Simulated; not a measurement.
InP (F-43m) under biaxial stress in (001) (compression positive): band gap by r2SCAN with spin-orbit coupling, rigid bands (plane waves, PAW). The unloaded cell, whose axes the loads refer to:

```cif
data_InP
_chemical_formula_sum 'In1 P1'
_space_group_name_H-M_alt 'P 1'
_space_group_IT_number 1
_cell_length_a 4.15636
_cell_length_b 4.15636
_cell_length_c 4.15636
_cell_angle_alpha 60.000
_cell_angle_beta 60.000
_cell_angle_gamma 60.000
loop_
_space_group_symop_operation_xyz
  'x, y, z'
loop_
_atom_site_label
_atom_site_type_symbol
_atom_site_fract_x
_atom_site_fract_y
_atom_site_fract_z
_atom_site_occupancy
In1 In 0.00000 0.00000 0.00000 1
P1 P 0.25000 0.25000 0.25000 1
```

```json
[
 {"biaxial stress in (001) (compression positive) (GPa)": "-4", "volume per atom (Å³)": "26.41", "band gap (eV)": "0.5250"},
 {"biaxial stress in (001) (compression positive) (GPa)": "-3", "volume per atom (Å³)": "26.16", "band gap (eV)": "0.6828"},
 {"biaxial stress in (001) (compression positive) (GPa)": "-2", "volume per atom (Å³)": "25.90", "band gap (eV)": "?"},
 {"biaxial stress in (001) (compression positive) (GPa)": "-1", "volume per atom (Å³)": "25.64", "band gap (eV)": "0.9703"},
 {"biaxial stress in (001) (compression positive) (GPa)": "0", "volume per atom (Å³)": "25.39", "band gap (eV)": "1.089"},
 {"biaxial stress in (001) (compression positive) (GPa)": "1", "volume per atom (Å³)": "25.14", "band gap (eV)": "1.106"}
]
```

Fit a straight line to band gap against the load over the rows given, and predict the row at -2 GPa.

The means are x̄ = -1.400 GPa and ȳ = 0.8746; Σ(x − x̄)(y − ȳ) = 2.110 and Σ(x − x̄)² = 17.20, so the slope is 123 meV per GPa, and the rows given lie within 63 meV of the line. At -2 GPa the line gives 0.8010 eV; the calculation gives 0.8297 eV, 3.5 % from it, so the trend bends or changes character over this range.

 Stresses and pressures are the targets of the relaxation. The structure type is held at every load. Geometry: cell and atoms relaxed with PBEsol.
